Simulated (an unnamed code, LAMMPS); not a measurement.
Σ65 (740) [001] symmetric tilt, annealed from start 2, in Al (fcc). Cell 32.58 × 16.17 × 26.41 Å, Al816, 816 atoms. Prepared with LAMMPS with Mendelev's EAM (Al_mm.eam.fs): 40 ps at 600 K, cooling over 40 ps and minimisation with the cell free along the normal, at the potential's lattice parameter; then scaled to the PBE one. 

Basis: localised support functions (accuracy medium) on a full density matrix. k-points: zone centre alone; occupations: Fermi-Dirac, 0.10 eV; spin polarisation not allowed. No spin-orbit coupling.

### Question
What bonding does PBE, support functions at accuracy medium on the grid of 420 eV run with the unnamed code give?

### Answer

* **coordination (neighbours within 3.339 Å)**: 0.4 % 9-fold, 11.6 % 10-fold, 17.6 % 11-fold, 69.2 % 12-fold, 1.1 % 13-fold
* **Al-Al bonds, mean ± spread**: 2.871 ± 0.090 Å
* **pressure**: -0.43 GPa
